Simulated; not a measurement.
Consider K in the bcc (W type) structure (space group Im-3m, No. 229; a = 5.288 Å; relaxed with 0.1 eV smearing). Axes: x, y, z lie along the cube axes.

All numbers come from PBE, spin-orbit coupling left out.

Modification: tensile biaxial strain of 1.50 % in the plane normal to [001], as in epitaxy on a mismatched substrate; the out-of-plane cell vector and the atoms relax.

Q: Estimate the effect on the in-plane stress.

A: The mean in-plane stress (compression positive) is 0.0 GPa.

Q: What happens to the ratio −ε⊥/ε∥?

A: The ratio −ε⊥/ε∥ comes out as 1.55.

Q: Predict the new energy relative to the base.

A: The energy is nearly the same.

Whether these cells are dynamically stable was not tested.
